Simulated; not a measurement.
Terminations of the (111) face of cubic HfO2 (a high-symmetry phase, unstable at 0 K and held by its symmetry) against the chemical potential of O. Δμ(O) runs from -5.06 eV (Hf-rich) to 0 (O-rich), a span set by the bulk's formation energy; reservoirs: hcp Hf, ½ O2(g). Values are surface energies in J/m², without vibrational terms. Labels give the top and bottom planes; other terminations than these are not in the comparison.

Calculation: PBE (plane waves to 420 eV, PAW).

```tsv
Δμ(O) (eV)	O / O (stoichiometric)	Hf / Hf (excess 1 Hf)
-5.06	0.87	2.66
-4.04	0.87	4.10
-3.03	0.87	5.54
-2.02	0.87	6.98
-1.01	0.87	8.42
0.00	0.87	9.86
```
